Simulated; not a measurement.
Time series of an NVE run of CoSi (B20 type), cell Co32Si32, started from the crystal, held near 2 GPa [in the run: it stayed crystalline; density 6.65 g/cm³]. Method: PBE (plane waves, PAW). Free energies are counted from the first row's. On the run's last frame a denser k-mesh moved the forces by 0.018 eV/Å rms, the static pressure by -0.03 GPa and the free energy by -2 meV/atom, which is about how far such values are converged.

| t (fs) | F − F0 (eV) | E_kin (eV) | P (GPa) |
|---|---|---|---|
| 0.0 | 0.000 | 2.370 | 2.23 |
| 42.0 | -0.301 | 2.670 | 2.35 |
| 84.0 | -0.299 | 2.668 | 2.43 |
| 126.0 | -0.002 | 2.372 | 2.14 |
| 168.0 | -0.090 | 2.460 | 2.06 |
| 210.0 | -0.261 | 2.631 | 2.23 |
| 252.0 | -0.370 | 2.739 | 2.32 |
| 294.0 | 0.110 | 2.260 | 2.47 |
| 336.0 | -0.179 | 2.549 | 1.98 |
| 378.0 | -0.007 | 2.377 | 2.32 |
| 420.0 | 0.031 | 2.340 | 2.48 |
| 462.0 | -0.004 | 2.374 | 2.56 |
| 504.0 | -0.113 | 2.482 | 2.06 |
| 546.0 | -0.343 | 2.712 | 2.22 |
| 588.0 | 0.064 | 2.306 | 2.59 |
| 630.0 | -0.372 | 2.741 | 2.15 |
| 672.0 | -0.069 | 2.439 | 2.21 |
| 714.0 | 0.010 | 2.360 | 2.15 |
| 756.0 | -0.395 | 2.764 | 2.44 |
| 798.0 | -0.250 | 2.619 | 2.17 |
| 840.0 | -0.284 | 2.652 | 2.05 |
| 882.0 | -0.421 | 2.789 | 1.87 |
| 924.0 | -0.165 | 2.534 | 2.40 |
| 966.0 | -0.274 | 2.643 | 2.38 |
| 1008.0 | -0.236 | 2.606 | 2.02 |
| 1050.0 | -0.029 | 2.398 | 2.16 |
| 1092.0 | 0.037 | 2.333 | 2.37 |
| 1134.0 | -0.218 | 2.587 | 2.34 |
| 1176.0 | -0.076 | 2.445 | 2.22 |
| 1218.0 | -0.157 | 2.526 | 2.00 |
| 1260.0 | -0.188 | 2.557 | 2.27 |
| 1302.0 | -0.109 | 2.479 | 2.44 |
| 1344.0 | -0.251 | 2.620 | 2.17 |
| 1386.0 | -0.107 | 2.476 | 1.98 |
| 1428.0 | 0.081 | 2.289 | 2.22 |
| 1470.0 | -0.341 | 2.709 | 2.43 |
| 1512.0 | -0.198 | 2.567 | 2.27 |
| 1554.0 | -0.361 | 2.729 | 1.99 |
| 1596.0 | -0.087 | 2.456 | 1.96 |
| 1638.0 | -0.275 | 2.644 | 2.29 |
| 1680.0 | -0.071 | 2.441 | 2.63 |
| 1722.0 | 0.083 | 2.287 | 2.35 |
| 1764.0 | 0.026 | 2.344 | 2.05 |
| 1806.0 | -0.154 | 2.523 | 2.14 |
| 1848.0 | 0.049 | 2.321 | 2.74 |
| 1890.0 | -0.291 | 2.660 | 2.13 |
| 1932.0 | -0.173 | 2.542 | 2.11 |
| 1974.0 | -0.307 | 2.676 | 2.02 |
| 2016.0 | 0.076 | 2.294 | 2.60 |
| 2058.0 | -0.296 | 2.665 | 2.14 |
| 2100.0 | 0.080 | 2.289 | 2.08 |
| 2142.0 | -0.074 | 2.443 | 2.29 |
| 2184.0 | -0.088 | 2.457 | 2.46 |
| 2226.0 | -0.127 | 2.496 | 2.61 |
| 2268.0 | -0.071 | 2.440 | 2.04 |
| 2310.0 | -0.451 | 2.820 | 2.04 |
| 2352.0 | 0.144 | 2.226 | 2.51 |
| 2394.0 | -0.309 | 2.678 | 2.48 |
| 2436.0 | 0.137 | 2.233 | 2.24 |
| 2478.0 | -0.410 | 2.778 | 1.80 |
| 2520.0 | 0.188 | 2.181 | 2.42 |
| 2562.0 | -0.692 | 3.060 | 2.14 |
| 2604.0 | -0.027 | 2.395 | 2.49 |
| 2646.0 | -0.242 | 2.612 | 2.12 |
| 2688.0 | -0.099 | 2.468 | 2.42 |
| 2730.0 | -0.221 | 2.590 | 2.34 |
| 2772.0 | -0.215 | 2.583 | 2.23 |
| 2814.0 | -0.074 | 2.443 | 2.15 |
| 2856.0 | -0.188 | 2.556 | 2.27 |
| 2898.0 | -0.037 | 2.406 | 2.58 |
| 2940.0 | -0.058 | 2.428 | 2.27 |
| 2982.0 | -0.145 | 2.514 | 2.17 |
| 3024.0 | -0.004 | 2.373 | 2.13 |
| 3066.0 | -0.203 | 2.571 | 2.45 |
| 3108.0 | -0.246 | 2.615 | 2.46 |

Question: Estimate the mean temperature and pressure of the run and judge its energy conservation.

Answer: With 3N − 3 = 189 degrees of freedom, T = 2⟨E_kin⟩/((3N − 3)k_B) = 309 K over all steps; mean pressure 2.26 ± 0.02 GPa; F + E_kin drifts by 0.00 meV/atom per ps, negligible against the kinetic energy of 40 meV/atom.
